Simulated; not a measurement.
# LaFeO3, pressure series

Take LaFeO3 in the cubic perovskite structure (space group Pm-3m, No. 221; a = 3.809 Å; ferromagnetic, in a reduced-spin state with about 2.4 μB on Fe) as the base.

Cell and atoms are relaxed at each pressure.

Level of theory: PBEsol, PAW, 420 eV (no SOC).

Notes on the quantities. enthalpy: H = E + PV relative to the base's energy.

| change | density | enthalpy |
|---|---|---|
| base | 7.30 g/cm³ | – |
| pressure −2 GPa | (withheld) | -0.14 eV/atom |
| pressure −1 GPa | 7.25 g/cm³ | -0.07 eV/atom |
| pressure 0.3 GPa | (withheld) | +0.02 eV/atom |
| pressure 0.7 GPa | 7.33 g/cm³ | +0.05 eV/atom |
| pressure 1.5 GPa | 7.36 g/cm³ | +0.10 eV/atom |
| pressure 3 GPa | 7.43 g/cm³ | +0.21 eV/atom |
| pressure 5 GPa | 7.51 g/cm³ | +0.34 eV/atom |
| pressure 7.5 GPa | (withheld) | +0.51 eV/atom |
| pressure 10 GPa | (withheld) | +0.67 eV/atom |

**Question.** Fill in the withheld entries from the trend.

**Answer.** 
- pressure −2 GPa, density: 7.21 g/cm³
- pressure 0.3 GPa, density: 7.31 g/cm³
- pressure 7.5 GPa, density: 7.60 g/cm³
- pressure 10 GPa, density: 7.69 g/cm³

Load acts through the strain it causes; cell and atoms are relaxed under it. Stability against distortions was not tested. No other phases were tried under pressure. No Hubbard U is applied and the magnetic state is the run's own (LaFeO3 ferromagnetic); small cells can't hold the antiferromagnetic order that many such compounds have, so gaps and moments can be off. Many cubic perovskites are stable only at high temperature; tilts and polar distortions were not tested. In its common phase, real LaFeO3 is an antiferromagnetic insulator at low temperature, with high-spin Fe³⁺. High-spin Fe is larger, so the densities here are too high for the real material.
